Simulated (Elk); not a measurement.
Band structure of SrP2Ru2 (I4/mmm, 5 atoms in the cell).

```xyz
5
Lattice="-2.0153 2.0153 5.6923 2.0153 -2.0153 5.6923 2.0153 2.0153 -5.6923" Properties=species:S:1:pos:R:3 pbc="T T T"
Sr     0.0000     0.0000     0.0000
P      0.0000     0.0000     7.4086
P      0.0000     0.0000     3.9759
Ru     2.0153     0.0000     2.8461
Ru     0.0000     2.0153     2.8461
```

Computed with PBEsol, all-electron FP-LAPW, Elk's shipped species files, LAPW+lo basis (Elk).

Settings: xctype = 22; rgkmax = 7.5; stype = 0; swidth = 0.00367493 Ha; ngridk = 7 7 7; gmaxvr = 14 1/bohr; nxoapwlo = 1; rmtscf = 0.85.

The starting cell comes from a database of computed structures (which also holds hypothetical and non-ambient phases and stackings), without a prior relaxation at this level. Spin polarisation is off. Values depend on the basis (sphere radii, cutoffs, local orbitals), which need not be converged.

Levels in eV from the Fermi level, bands 23 to 30:
```
point     23     24     25     26     27     28    29    30
-----  -----  -----  -----  -----  -----  -----  ----  ----
Γ      -0.86  -0.48  -0.11  -0.11   0.99   1.29  2.27  3.23
X      -2.77  -1.06  -0.93  -0.92  -0.88  -0.81  1.49  1.56
Y      -2.73  -1.40  -0.95  -0.77  -0.68  -0.48  1.50  1.59
S      -2.18  -2.09  -1.69  -0.25   1.15   1.54  2.59  2.92
Z      -0.45   0.21   0.21   0.22   0.91   1.29  2.38  3.79
S1     -2.18  -2.09  -1.69  -0.25   1.15   1.54  2.59  2.92
N      -2.40  -2.31  -1.33  -1.00   1.48   1.51  2.23  2.93
P      -2.79  -0.93  -0.93  -0.92  -0.92  -0.89  1.53  1.53
Y1     -2.73  -1.41  -0.95  -0.77  -0.68  -0.48  1.50  1.59
```

Bands cross the Fermi level along this path, so the cell is metallic at this level.
